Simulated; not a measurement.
Cell and atoms of liquid or glassy (it is in mid-quench) tellurium (Te₅₆): The frame is taken from the quench, at a set temperature of 652 K (mean kinetic temperature of the ramp that ends there 681 K), run with the CHGNet potential and a short-range wall. The volume is set by the preparation, not predicted. It is a model cell: composition and starting density were chosen by hand, and all elements were melted together. Levels lie close to the Fermi energy in this frame, and no moments were tried. The stretch lasted under a few ps.

```xyz
56
Lattice="12.7782 0.0000 0.0000 0.0000 12.7782 0.0000 0.0000 0.0000 12.7782" Properties=species:S:1:pos:R:3 pbc="T T T"
Te     5.3176     7.4373     9.3878
Te     2.0731     1.7457     0.6499
Te     3.8239     9.3011     2.0283
Te     3.1498    10.2446    12.0974
Te     8.3485     0.1257     3.7074
Te    12.6526    10.4839     4.6704
Te     1.5663     7.3295     3.4458
Te     2.4476     1.9128     8.9232
Te    11.1016     1.4756     5.3800
Te     3.2772    12.6627     5.9851
Te     5.5770     1.5563     5.3722
Te     5.0968    11.8763    10.9039
Te    12.0774     1.3692     0.3641
Te     7.1603     1.1954     0.5508
Te    10.2139     8.9619     8.7825
Te     7.3881    12.2972     7.6662
Te     5.0434     3.2573     9.2737
Te     2.0215     4.8249     4.5626
Te     7.4595     4.6423     5.1806
Te     4.6901     2.8621     2.7428
Te     5.1280    12.2392     1.1834
Te    11.6864     5.3057     1.5162
Te     8.9822     8.9925     2.1874
Te     3.7712     5.5727     2.1466
Te     0.0112     3.2339     7.9570
Te     1.2287     6.4787    12.4550
Te     2.2799     5.8847     7.2955
Te    12.3176    12.3629     9.6451
Te     6.1041     7.9148     2.6669
Te     2.2301    10.0416     6.0856
Te     4.9683     4.2045     6.4197
Te     9.5696     5.4088     3.6173
Te     0.0591    11.6543     1.9921
Te     8.5667    10.2328     5.0262
Te     1.7904     3.9503    10.8640
Te    10.5138     1.4841    10.8300
Te     7.4964     7.4887     7.2860
Te     9.3420    12.0488     1.2774
Te     7.9629    10.6828     9.6209
Te    11.5868     4.2840     5.4943
Te     1.0202     0.5847     4.2812
Te    10.8262     6.9196     7.0425
Te     7.7354     9.2021    12.1347
Te     8.7082     5.8438     9.0640
Te     6.4497     5.3569    10.9825
Te     2.4745    10.6053     9.3517
Te     1.5085     8.1837     9.2820
Te     8.9105     6.5993    12.2918
Te    10.1042     2.9914     1.6384
Te    11.7705     6.0176    10.7511
Te    12.3671     9.0007     0.1816
Te     4.0822     7.9476     5.9316
Te     9.3175     1.8093     7.5613
Te    10.7786    10.6455    11.5375
Te     4.4245     2.9217     0.0458
Te     5.9750    10.6610     4.9146
```

Calculation: PBE, scalar-relativistic without spin-orbit coupling, PAW (unnamed code default set, large-core Te) (plane waves to 420 eV). Sampling: one k-point at (1/4, 1/4, 1/4); Fermi-Dirac width 0.1 eV; no spin polarisation. One k-point is coarse where levels lie close to the Fermi energy, as here: forces can move by some tenths of an eV/Å on a denser mesh.

Question: What static pressure (without the ions' kinetic part) does the frame have on this sampling and cutoff?

Answer: 2.28 GPa

Question: Give the DFT forces beside those of the CHGNet potential, and the mean absolute difference of the components.

Answer: 
```csv
atom,Fx,Fy,Fz,Fx CHGNet,Fy CHGNet,Fz CHGNet
Te1,0.03,0.11,-0.35,0.28,-0.21,-0.05
Te2,-0.46,-0.21,-0.10,-0.27,-0.25,0.15
Te3,-0.43,0.36,0.32,-0.04,-0.03,0.05
Te4,-0.27,-0.36,-0.02,0.07,-0.01,0.13
Te5,0.21,0.25,0.00,0.00,0.03,0.16
Te6,-0.53,-0.49,-0.42,-0.28,0.07,-0.30
Te7,-0.29,0.36,-0.32,0.05,-0.03,-0.06
Te8,0.05,-0.47,-0.20,-0.07,0.30,0.10
Te9,-0.14,-0.30,-0.20,-0.17,-0.14,0.18
Te10,0.66,0.58,0.23,0.10,0.39,-0.04
Te11,0.43,0.27,0.33,-0.04,0.06,-0.02
Te12,0.11,0.03,0.68,-0.07,0.07,0.22
Te13,-0.37,-0.24,-0.01,-0.04,0.02,-0.02
Te14,0.47,0.64,-0.01,0.16,-0.01,-0.13
Te15,0.66,0.98,0.66,0.31,0.00,-0.17
Te16,-0.22,1.57,-1.22,-0.15,1.33,-1.12
Te17,0.06,-0.34,-0.11,-0.03,-0.04,-0.12
Te18,0.04,-0.27,0.03,-0.04,0.03,-0.04
Te19,-0.56,-0.29,0.28,-0.07,-0.09,0.05
Te20,0.53,-0.15,0.91,0.08,0.02,0.67
Te21,0.03,-0.31,-0.01,-0.01,-0.13,-0.10
Te22,0.44,0.43,-0.15,-0.01,-0.05,0.03
Te23,-0.42,-0.10,0.30,-0.23,-0.07,0.01
Te24,-0.20,0.30,0.05,-0.01,0.08,0.18
Te25,0.25,0.00,0.04,0.09,-0.13,0.01
Te26,0.22,-0.43,0.05,-0.26,-0.05,-0.24
Te27,-0.06,0.44,-0.06,0.02,0.27,-0.04
Te28,0.12,0.28,0.34,-0.33,0.20,0.25
Te29,0.35,-0.47,-0.06,0.16,0.02,-0.04
Te30,-0.54,-0.77,0.46,-0.13,-0.22,-0.01
Te31,-0.55,-0.15,0.38,0.09,-0.08,0.27
Te32,0.55,0.65,-0.64,0.08,0.15,-0.21
Te33,0.03,-0.10,0.28,0.15,-0.25,0.33
Te34,1.58,-0.39,0.00,1.08,-0.13,-0.04
Te35,-0.47,0.07,0.36,-0.10,0.04,-0.08
Te36,-0.10,-0.03,-1.02,0.10,-0.16,-0.62
Te37,-0.99,0.26,-0.32,-0.55,0.21,-0.16
Te38,-0.09,0.03,0.02,-0.23,-0.03,0.03
Te39,0.13,-0.48,0.40,0.13,-0.68,0.96
Te40,0.11,0.09,-0.03,0.05,0.02,0.21
Te41,0.17,0.44,-0.59,-0.03,-0.01,0.00
Te42,-0.28,-0.58,-0.50,0.08,0.04,-0.07
Te43,0.20,-0.93,0.89,-0.11,-0.39,0.40
Te44,0.99,-0.94,0.10,0.19,-0.50,0.23
Te45,-0.11,0.29,-0.10,-0.19,0.18,-0.18
Te46,0.15,1.49,-0.63,0.37,1.26,-0.01
Te47,-0.93,-1.70,0.05,-0.48,-1.36,-0.09
Te48,0.16,0.25,0.27,-0.06,0.08,-0.06
Te49,-0.32,-0.07,0.26,-0.13,0.25,0.07
Te50,0.10,0.17,0.08,0.19,0.06,0.25
Te51,0.44,-0.05,0.68,0.37,-0.36,0.28
Te52,0.68,-0.56,0.47,0.09,-0.27,0.13
Te53,-0.62,-0.04,0.96,-0.01,-0.24,-0.01
Te54,-0.47,0.26,-0.93,0.19,0.35,-0.44
Te55,1.04,0.74,-1.75,0.60,0.32,-0.82
Te56,-1.59,-0.14,-0.10,-0.93,0.06,-0.05
```
(forces in eV/Å)
Mean absolute difference 0.286 eV/Å against an r.m.s. DFT component of 0.52 eV/Å.
